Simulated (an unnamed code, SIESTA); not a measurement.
**AuZn (P1, 2 atoms in the cell) computed with different codes at matched settings**

Self-consistent single point.

```
CELL_PARAMETERS angstrom
      3.15000     0.00000     0.00000
      0.00000     3.15000     0.00000
      0.00000     0.00000     3.15000
ATOMIC_POSITIONS crystal
  Zn 0.48681 0.49682 0.49617
  Au 0.01319 0.00318 0.00383
```

Shared settings, as the unnamed code writes them: kpoints.mp_grid.grid = 8 8 8; magnetization.spin_orbit = true; scf.occupations.method = gaussian; scf.occupations.width = 0.0147 Ry. Potentials and cutoffs stand in the table.

| code | model | pressure (GPa) | largest force (eV/Å) | cutoff |
|---|---|---|---|---|
| unnamed code | PBE with spin-orbit coupling, default PAW files | 4.13 | 0.334 | 30.9 Ry |
| SIESTA | GGA PBE with spin-orbit coupling, numerical atomic orbitals DZP, PseudoDojo PBE fully relativistic norm-conserving potentials (rewritten from UPF to PSML) | – | 0.493 | grid 400 Ry |

A dash marks a value that a program does not give, or that is left out as unsure.

The spread over the programs that give each value: largest force within 0.159 eV/Å.

SIESTA uses small atom-centred bases, whose incompleteness enters pressures, forces and empty levels differently from a plane-wave cutoff.

The starting cell has typed, rounded lattice constants, without a prior relaxation at this level. Its atoms were displaced at random from the sites of space group no. 221.

Keys are those of the unnamed code.
